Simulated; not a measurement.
The parent structure is MgO in the rock salt structure (space group Fm-3m, No. 225; a = 4.254 Å). Axes: x, y, z lie along the cube axes.

Calculations: PBE (PAW, scalar-relativistic without spin-orbit coupling).

Strains are applied to the cell and any free atomic positions relax.

One change was made to it. Results:

The valence-band top at Γ (three highest levels, from the VBM) changes from 0.00, 0.00, 0.00 eV to 0.00, -0.09, -0.17 eV; the band gap shrinks by 0.09 eV to 4.37 eV; the energy grows by 2.2 meV/atom.

Which of these changes matches the shifts?
(A) tensor shear ε_xy = +1.14 %
(B) tensor shear ε_xy = +0.57 %
(C) tensor shear ε_xy = +1.43 %

A, tensor shear ε_xy = +1.14 %. For comparison, the valence-band top at Γ in the other runs: tensor shear ε_xy = +1.43 % gives 0.00, -0.11, -0.21 eV; tensor shear ε_xy = +0.57 % gives 0.00, -0.04, -0.08 eV.

No phonon test of stability was made.
